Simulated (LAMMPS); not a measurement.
MD of Ta (bcc) at zero pressure, 2000 atoms, as a liquid; each row is its own run.

Model: classical MD, pair style eam/alloy, file CuTa.eam.alloy; code LAMMPS.

```
T (K)  D(Ta) (cm²/s)
-----  -------------
2960         2.50e-5
3620         4.29e-5
4110         6.03e-5
4610         8.20e-5
```

Task: Fit an Arrhenius law, ln y = a + b / x, to these rows (x is the first column, y the second) and predict the run at x = 3290.

Result: Least squares gives a = -7.3298 and b = -9736. The slope times kB gives an activation energy of 0.84 eV. At x = 3290 the fit predicts 3.40e-5 cm²/s. The run itself gave (3.14 ± 0.05) × 10^-5 cm²/s, so the fit is 8.3 % high.

Caution (row 2960): this liquid lies under the melting point of about 3260 K that EAM-type CuTa.eam.alloy gives, so it is undercooled.

Errors of D are the spread over four groups of atoms in one short run; a floor of about 5 %, a picked value, is safer.
